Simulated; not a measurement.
Ba(Zr,Ti)S3: Ba2TiZrS6

A 20-atom cell of Ba(Zr,Ti)S3 started in the GdFeO3-type perovskite structure, site fractions Zr 0.500, Ti 0.500, short-range order +0.33 in the first shell of the mixed sites (0 is random, a negative value favours unlike neighbours), space group P2_1/c at the end, an ordered arrangement that its symmetry holds.

Methods: PBE (plane waves to 420 eV, PAW); HSE06 (plane waves to 420 eV, PAW). Geometries and values that name no level are of the first. No spin–orbit coupling; the runs are not spin-polarised; PBE gaps are too small against experiment. Its k-point mesh 3×3×2, Fermi–Dirac width 0.01 eV. HSE06 ran on meshes of its own (2×2×2); its edges and gaps are taken over the mesh and over extra points off it, mostly where PBE has its edges.

```
Property                                                                                                                                                                                                                  Result
----------------------------------------------  --------------------------------------------------------------------------------------------------------------------------------------------------------------------------------
volume per atom                                                                                                                                                                                                         23.95 Å³
Ba–S bonds                                                                                                                                                                          3.388 Å on average, from 3.155 to 3.816 (40)
Ba–Zr bonds                                                                                                                                                                         4.335 Å on average, from 4.101 to 4.585 (16)
Ba–Ti bonds                                                                                                                                                                         4.217 Å on average, from 4.003 to 4.448 (16)
S–Ti bonds                                                                                                                                                                          2.466 Å on average, from 2.417 to 2.513 (12)
check of the structure type                     not passed: over a tenth of the atoms count other neighbours than the ideal type within 1.2 times their shortest bond (scaled by covalent radii), so no mixing enthalpy is given
PBE gap over the mesh and listed points off it                                                                                                                                                                           0.38 eV
HSE06 gap (2×2×2 mesh)                                                                                                                                                                                                   1.09 eV
```

```
CELL_PARAMETERS angstrom
      0.00000     0.00000     6.94376
      6.99979    -0.02276     0.00000
     -0.03187     9.85602     0.00000
ATOMIC_POSITIONS crystal
  Ba 0.00646 0.04056 0.23974
  Ba 0.99354 0.95944 0.76026
  Ba 0.50646 0.45944 0.76026
  Ba 0.49354 0.54056 0.23974
  Ti 0.50000 0.00000 0.00000
  Ti 0.00000 0.50000 0.00000
  Zr 0.00000 0.50000 0.50000
  Zr 0.50000 0.00000 0.50000
  S  0.55254 0.99855 0.24246
  S  0.44746 0.00145 0.75754
  S  0.05254 0.50145 0.75754
  S  0.94746 0.49855 0.24246
  S  0.77122 0.22406 0.97321
  S  0.22878 0.77594 0.02679
  S  0.27122 0.27594 0.02679
  S  0.72878 0.72406 0.97321
  S  0.70169 0.70196 0.52921
  S  0.29831 0.29804 0.47079
  S  0.20169 0.79804 0.47079
  S  0.79831 0.20196 0.52921
```
